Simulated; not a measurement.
Surface: C(100) 2x1 dimer surface, 2 rows of 3 dimers, 6 layers, bottom layer H-capped and fixed; cell 10.1 x 7.5 Å; about 4 Å thick over the host's atoms, 24 atoms held. Calculation: PBE-D3(BJ) (plane waves to 420 eV, PAW). Sampling: 1x2x1 k points. The slab states were run without spin polarisation. No Hubbard U. A thicker slab, a larger cell or a denser mesh can move such energies by a tenth of an eV or more. Energies are static: no zero-point or thermal part. Each state was relaxed from one prepared geometry.

One MoF6 a cell is brought to C(100)-2x1. Relaxed result near the molecule:

```csv
atom,x (Å),y (Å),z (Å)
C(15),2.575,3.144,6.270
C(29),2.575,5.659,6.270
C(56),6.227,3.144,6.269
C(70),6.227,5.659,6.270
Mo(a0),4.535,4.406,9.700
F(a1),4.417,3.094,8.372
F(a2),4.649,5.747,10.961
F(a3),4.405,5.701,8.356
F(a4),4.671,3.092,10.987
F(a5),6.377,4.410,9.468
F(a6),2.684,4.391,9.836
```

**Question.** What is the adsorption energy against the free MoF6 and the slab before, and how much of it is dispersion?

**Answer.** -0.49 eV (negative: bound); the D3 term gives -0.39 eV of it. Its closest contacts to the rest of the cell: F(a3)...C(70) 2.77 Å, F(a1)...C(56) 2.77 Å, F(a3)...C(29) 2.78 Å.
